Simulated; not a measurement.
**PBE against PBEsol: LaAlO3, isotropic strain +1.09 %**

Start from LaAlO$_{3}$ (space group R-3c, No. 167; a = 5.412 Å, c = 13.193 Å (hexagonal axes)).

(Cell as relaxed with PBE.)

Levels (PAW, earlier PAW set): PBE (420 eV, without spin-orbit coupling); PBEsol (420 eV, no spin-orbit coupling).

Each level relaxes its own structure.

```tsv
base	PBE	PBEsol
volume per atom	11.16 Å³	10.79 Å³
lattice parameter a	5.412 Å	5.353 Å
band gap	4.02 eV	3.94 eV
```

It is then changed as follows: an isotropic linear strain of +1.09 %; the atoms relax in the strained cell.

```tsv
quantity	PBE	PBEsol
energy relative to the base (free energy F)	+6.4 meV/atom	+6.8 meV/atom
band gap	4.05 eV	3.98 eV
pressure (mean of the normal stresses, compression positive)	-5.45 GPa	-5.91 GPa
```

PBE's energy relative to the base lies 0.3 meV/atom below PBEsol's; PBE's band gap lies 0.07 eV above PBEsol's; PBE's pressure lies 0.468 GPa above PBEsol's. Neither level is exact; PBEsol is the comparison here, not a measurement.

Whether these cells are dynamically stable was not tested.
